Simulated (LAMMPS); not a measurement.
Consider a symmetric tilt boundary about [111] in Al (fcc), boundary plane (10 1 -11) of one grain on (1 10 -11) of the other (0 K).

Method: classical force field (static), pair style eam/fs, file AlFe_mm.eam.fs; code LAMMPS.

Starting crystal:

Al is taken in the cubic space group Fm-3m (No. 225), the fcc (Cu type) structure, Pearson symbol cF4. Lattice parameters: a = b = c = 4.033 Å, α = β = γ = 90.00°. Al on 4a is coordinated by 12 Al at 2.852 Å (cuboctahedral). (Neighbours: up to the widest gap in distance over summed covalent radii, below 1.35, at either atom.)

What does the simulation give for the boundary energy (lowest found), the largest excess energy of an atom, the disorientation (full cubic symmetry)?

boundary energy (lowest found): 0.525 J/m²; largest excess energy of an atom: 0.20 eV; disorientation (full cubic symmetry): 50.57 °.

Caution: the potential EAM-type AlFe_mm.eam.fs is made for dilute Fe in Al.
